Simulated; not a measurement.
Response to strain in V3Si

Take V3Si in the A15 (Cr3Si type) structure (space group Pm-3n, No. 223; a = 4.701 Å) as the base. Axes: x, y, z lie along the cube axes.

Strains are applied to the cell and any free atomic positions relax; under biaxial strain the out-of-plane vector relaxes too.

Level of theory: DFT with PBE, PAW potentials and a 420 eV plane-wave cutoff, no spin-orbit coupling.

Notes on the quantities. energy relative to the base: free energy F; pressure: mean of the normal stresses, compression positive.

```csv
case,space group,energy relative to the base,pressure
base,Pm-3n (No. 223),0 meV/atom,0.0 GPa
"biaxial strain −1.79 %, plane normal [001], relaxed out of plane",P4_2/mmc (No. 131),+6.0 meV/atom,3.3 GPa
"biaxial strain −1.25 %, plane normal [110], relaxed out of plane",Cccm (No. 66),+3.6 meV/atom,2.6 GPa
isotropic strain −3.53 %,Pm-3n (No. 223),+97 meV/atom,25.7 GPa
isotropic strain +4.11 %,Pm-3n (No. 223),+105 meV/atom,-18.2 GPa
uniaxial strain ε_zz = −1.10 %,P4_2/mmc (No. 131),+1.2 meV/atom,2.2 GPa
tensor shear ε_yz = −0.51 %,Cccm (No. 66),+0.3 meV/atom,0.0 GPa
```

Without a gap, meshes like the base's 10×10×10 leave anisotropic stresses uncertain by several tenths of a GPa, and small strain energies with them. Whether these cells are dynamically stable was not tested. Starting moments died away, wholly or in part, for the base; another magnetic solution may exist. The final runs are not spin-polarised.
